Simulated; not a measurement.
fcc Al (1 1 1) on wurtzite GaN (0 0 1), 1 Te added to 3 surface sites at each interface (film strained to the substrate, faces as cut)

A periodic stack without vacuum, fcc Al (1 1 1) on wurtzite GaN (0 0 1), 1 Te added to 3 surface sites at each interface (film strained to the substrate, faces as cut): substrate slab Ga18N18, film Al16Te2, surface cells [[-1, 1], [-1, -2]] and [[0, -2], [2, 0]], film strained by -2.5 and -2.5 %, faces Ga/N and Al/Al as cut (like faces can put a slab off its formula). The GaN is cut through its bilayers, so each outermost Ga or N keeps only one Ga–N bond, unlike the usual faces of GaN, where it keeps three.

The start was prepared with a machine-learned potential, and the result is one local minimum, with the in-plane cell held and forces under 0.04 eV/Å; the film can end far from its bulk form.

The numbers are results of PBE (plane waves to 420 eV, PAW), not measurements. Scalar-relativistic, without spin–orbit coupling; the runs are not spin-polarised. Its k-point mesh 6×6×1, Fermi–Dirac width 0.05 eV.

```
Item                                                                                                                     Result
--------------------------------------------------------------------------------  ---------------------------------------------
interface area                                                                                                          26.9 Å²
period                                                                                                                  29.62 Å
gaps between the outermost planes at the two interfaces                                                         0.53 and 1.76 Å
N–Te contacts across the interfaces within 1.22 times the sum of covalent radii                                  3, mean 1.98 Å
Al–N contacts across the interfaces within 1.22 times the sum of covalent radii                                  3, mean 1.84 Å
Ga–Te contacts across the interfaces within 1.22 times the sum of covalent radii                                 2, mean 2.81 Å
estimate of the barrier                                                           withheld, since the two interfaces are unlike
slope of the mean potential energy in the substrate                                                              +4.5 MV/cm × e
```

```xyz
54
Lattice="5.5746 0.0002 0.0109 -2.7870 4.8224 -0.2302 0.9887 -3.2860 29.8105" Properties=species:S:1:pos:R:3 pbc="T T T"
Ga    -0.8370     0.7321     1.0586
Ga     1.9490     0.1674     1.0813
Ga     1.8489     2.8562     0.8929
Ga     0.9465     1.3911     3.6634
Ga     3.7325    -0.2262     3.7449
Ga    -1.8298     2.9904     3.5057
N     -0.8992     1.3396     2.9768
N      1.8881    -0.2390     3.0534
N      1.8704     2.9623     2.9174
N      0.9500     1.4808     5.6188
N      3.7368    -0.1271     5.6995
N     -1.8334     3.0861     5.4955
Ga    -0.9131     1.5181     6.2564
Ga     1.8739    -0.1037     6.3379
Ga     1.8884     3.1183     6.1847
Ga     0.9458     1.6365     8.8784
Ga     3.7327     0.0298     8.9588
Ga    -1.8432     3.2442     8.8053
N     -0.9131     1.6084     8.2203
N      1.8739    -0.0045     8.3012
N      1.8783     3.2133     8.1496
N      0.9435     1.7298    10.8430
N      3.7294     0.1271    10.9233
N     -1.8488     3.3385    10.7671
Ga    -0.9144     1.7651    11.4982
Ga     1.8704     0.1519    11.5786
Ga     1.8643     3.3716    11.4289
Ga     0.9406     1.8997    14.1256
Ga     3.7099     0.2805    14.2057
Ga    -1.8452     3.4865    14.0445
N     -0.9136     1.8603    13.4625
N      1.8641     0.2422    13.5431
N      1.8586     3.4704    13.3930
N      1.0166     1.8097    16.0784
N      3.8280     0.5349    16.1414
N     -2.0463     3.6044    15.9872
Al     4.1957    -0.3100    19.3170
Al     1.4181    -0.3133    19.3072
Al     5.5766     0.4006    16.6865
Al     2.8086    -2.7174    19.4465
Al     1.3943    -1.8070    21.7074
Al     4.2196    -1.8137    21.7142
Al     0.0228     0.5931    21.6077
Al     2.8094     0.6148    21.5614
Al     4.2060    -3.3372    24.1312
Al     1.4078    -3.3385    24.1236
Al     2.8064    -0.9034    23.9816
Al     0.0205    -0.9035    24.1014
Al     4.1701    -0.0119    26.4404
Al     1.4429    -0.0131    26.4451
Al     5.5924    -2.4573    26.5175
Al     2.8081    -2.4423    26.3870
Te     2.7899     2.0231    16.9433
Te     0.0267    -0.5204    28.9423
```
